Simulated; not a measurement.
```
CELL_PARAMETERS angstrom
      3.37113     0.00000     0.00000
      0.00000     4.76818     0.00000
      0.00000     0.00000    20.53601
ATOMIC_POSITIONS crystal
  Cd 0.00000 0.00000 0.99482
  O  0.00000 0.50000 0.99621
  Cd 0.50000 0.50000 0.08274
  O  0.50000 0.00000 0.08013
  Cd 0.00000 0.00000 0.16261
  O  0.00000 0.50000 0.16263
  Cd 0.50000 0.50000 0.24527
  O  0.50000 0.00000 0.24527
  Cd 0.00000 0.00000 0.32794
  O  0.00000 0.50000 0.32791
  Cd 0.50000 0.50000 0.40781
  O  0.50000 0.00000 0.41042
  Cd 0.00000 0.00000 0.49573
  O  0.00000 0.50000 0.49434
  Y  0.50000 0.50000 0.57296
  N  0.50000 0.00000 0.57940
  Y  0.00000 0.00000 0.65924
  N  0.00000 0.50000 0.65844
  Y  0.50000 0.50000 0.74527
  N  0.50000 0.00000 0.74527
  Y  0.00000 0.00000 0.83131
  N  0.00000 0.50000 0.83211
  Y  0.50000 0.50000 0.91759
  N  0.50000 0.00000 0.91115
```

The numbers are results of PBE (plane waves to 420 eV, PAW), not measurements. Spin–orbit coupling is left out; PBE gaps are too small against experiment. Its k-point mesh 9×7×2, Fermi–Dirac width 0.01 eV.

Q: This cell holds two materials in layers. Name them, and give its gap.

A: A (110) superlattice of 7 layers of CdO and 5 of YN (both in the rock salt type), in-plane lattice that of CdO; the cell holds Cd7O7Y5N5.
```
Item                                                                                              Value
------------------------------------------------------------------  -----------------------------------
PBE gap of the superlattice over the mesh and listed points off it  closed, bands overlapping by 0.1 eV
```
